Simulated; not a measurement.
The parent structure is AlSb in the zinc blende structure (space group F-43m, No. 216).

```yaml
crystal:
  lattice:
    - [0.00000, 3.07852, 3.07852]
    - [3.07852, 0.00000, 3.07852]
    - [3.07852, 3.07852, 0.00000]
  atoms:
    - { symbol: Sb, position: [0.75000, 0.75000, 0.75000] }
    - { symbol: Al, position: [0.00000, 0.00000, 0.00000] }
```

Cartesian axes are those of the cell as printed.

Computed with an electronic-structure code, PBEsol, PAW, cutoff 420 eV, no spin-orbit coupling.

Strains are applied to the cell and any free atomic positions relax; under biaxial strain the out-of-plane vector relaxes too.

One change was made to it. Results:

| quantity | base | after |
|---|---|---|
| smallest direct gap | 1.47 eV | 1.39 eV |
| energy relative to the base (free energy F) | 0 meV/atom | +0.4 meV/atom |

Problem. What was done to the base?
(A) biaxial strain −2.50 %, plane normal [001], relaxed out of plane
(B) biaxial strain +0.45 %, plane normal [110], relaxed out of plane
(C) biaxial strain +2.75 %, plane normal [001], relaxed out of plane

Solution. B, biaxial strain +0.45 %, plane normal [110], relaxed out of plane. For comparison, the energy relative to the base in the other runs: biaxial strain +2.75 %, plane normal [001], relaxed out of plane gives +10 meV/atom; biaxial strain −2.50 %, plane normal [001], relaxed out of plane gives +9.7 meV/atom.

A biaxial case was relaxed in a doubled cell and then solved in the primitive one. With Sb present, leaving out spin-orbit coupling can change the band edges. Whether these cells are dynamically stable was not tested.
